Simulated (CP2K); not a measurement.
A relaxation of cell and atoms of InHO2 (Pmn2_1, 8 atoms in the cell) with CP2K.

Computed with LDA (Pade form), GPW, DZVP-MOLOPT-SR-GTH basis, GTH-PADE potentials (GTH_POTENTIALS) run with CP2K.

```
InHO2
1.0
    3.29850     0.00000     0.00000
    0.00000     4.59052     0.00000
    0.00000     0.00000     5.30213
In H O
2 2 4
Cartesian
  0.00000   3.34162   0.00186
  1.64925   1.24890   2.65292
  0.00000   3.67747   2.54030
  1.64925   0.91305   5.19137
  0.00000   2.40002   3.38546
  1.64925   2.19050   0.73440
  0.00000   4.50596   1.93013
  1.64925   0.08456   4.58120
```

Reference input (self-consistent single point, DFT LDA (Pade form), GPW, DZVP-MOLOPT-SR-GTH basis, GTH-PADE potentials (GTH_POTENTIALS)): CUTOFF = 500 Ry; REL_CUTOFF = 40 Ry; SMEAR/METHOD = FERMI_DIRAC; ELECTRONIC_TEMPERATURE = 116.05 K; KPOINTS/SCHEME = MONKHORST-PACK 7 5 4; GAMMA_CENTERED = T; XC_FUNCTIONAL = PADE; In/BASIS_SET = DZVP-MOLOPT-SR-GTH-q13; In/POTENTIAL = GTH-PADE-q13; H/BASIS_SET = DZVP-MOLOPT-SR-GTH-q1; H/POTENTIAL = GTH-PADE-q1; O/BASIS_SET = DZVP-MOLOPT-SR-GTH-q6. This run's input differs from it in these lines:

```diff
@@ -2,3 +2,3 @@
   PROJECT calc
-  RUN_TYPE ENERGY_FORCE
+  RUN_TYPE CELL_OPT
   PRINT_LEVEL LOW
@@ -14,2 +14,3 @@
       EPS_DEFAULT 1E-10
+      EXTRAPOLATION USE_GUESS
     &END QS
@@ -22,3 +23,3 @@
       SCF_GUESS ATOMIC
-      EPS_SCF 1E-6
+      EPS_SCF 1E-7
       MAX_SCF 100
@@ -98,2 +99,20 @@
 &END FORCE_EVAL
+&MOTION
+  &CELL_OPT
+    OPTIMIZER BFGS
+    MAX_ITER 60
+    MAX_FORCE 4E-4
+    RMS_FORCE 3E-4
+    EXTERNAL_PRESSURE [GPa] 0
+    PRESSURE_TOLERANCE [bar] 200
+  &END CELL_OPT
+  &PRINT
+    &CELL ON
+    &END CELL
+    &RESTART OFF
+    &END RESTART
+    &RESTART_HISTORY OFF
+    &END RESTART_HISTORY
+  &END PRINT
+&END MOTION
```

Output, abridged:

```
 SCF WAVEFUNCTION OPTIMIZATION

  Step     Update method      Time    Convergence         Total energy    Change
     1 NoMix/Diag. 0.30E+00      -     1.82012710      -178.0906120418 -1.78E+02
     2 Broy./Diag. 0.30E+00      -     0.24882568      -173.4412511423  4.65E+00
     3 Broy./Diag. 0.30E+00      -     0.06497092      -177.8153148448 -4.37E+00
     4 Broy./Diag. 0.30E+00      -     0.01884383      -178.2929906760 -4.78E-01
     5 Broy./Diag. 0.30E+00      -     0.00764433      -178.1153560468  1.78E-01
     6 Broy./Diag. 0.30E+00      -     0.00130716      -178.1326709234 -1.73E-02
   [... 3 lines left out ...]
    10 Broy./Diag. 0.30E+00      -     0.00001263      -178.1371113266 -4.50E-04
    11 Broy./Diag. 0.30E+00      -     0.00000269      -178.1370622794  4.90E-05
    12 Broy./Diag. 0.30E+00      -     0.00000091      -178.1370701884 -7.91E-06
    13 Broy./Diag. 0.30E+00      -     0.00000007      -178.1370758514 -5.66E-06
  *** SCF run converged in    13 steps ***

  Overlap energy of the core charge distribution:               0.00000000680287
  Self energy of the core charge distribution:               -346.77067997680302
  Core Hamiltonian energy:                                    104.38492653052710
  Hartree energy:                                              93.56742246927071
  Exchange-correlation energy:                                -29.31874488120965
  Electronic entropic energy:                                  -0.00000000000000
  Fermi energy:                                                 0.21354659100564

  Total energy:                                              -178.13707585141205
  Total energy (extrapolated to T->0):                       -178.13707585141205

   [... lines left out ...]
  Fermi energy:                                                 0.21613882804746
  Total energy:                                              -178.13767265390604
 OPT| Pressure deviation [bar]                                 -25776.7256042389
 OPT| Pressure tolerance [bar]                                    200.0000000000
 OPT| Pressure is converged                                                   NO
  Fermi energy:                                                 0.23805868738048
  Total energy:                                              -178.14022202943841
 OPT| Pressure deviation [bar]                                     44.0459507810
 OPT| Pressure tolerance [bar]                                    200.0000000000
 OPT| Pressure is converged                                                  YES
   [... lines left out ...]
  Electronic entropic energy:                                  -0.00000000000000
  Fermi energy:                                                 0.23805868738048

  Total energy:                                              -178.14022202943841
  Total energy (extrapolated to T->0):                       -178.14022202943841

 ENERGY| Total FORCE_EVAL ( QS ) energy [hartree]           -178.140222029438405
```

The run converged. 

Summary of the result:
- Free energy E − TS: -4847.4424 eV
- Top of the valence band (on the code's own zero): 4.74 eV
- Gap on the k-point mesh: 1.99 eV
- Pressure: 0.00 GPa
- Largest force (vector length): 0.019 eV/Å
- Final cell: a = 3.2750 Å, b = 4.5011 Å, c = 5.2575 Å, α = β = γ = 90.00°
- Final volume per atom: 9.69 Å³
- Relaxation steps: 27

The starting cell comes from a database of computed structures (which also holds hypothetical and non-ambient phases and stackings), without a prior relaxation at this level. Values carry the incompleteness of an atom-centred basis.

Cost on one core of a shared machine: roughly 20 min.
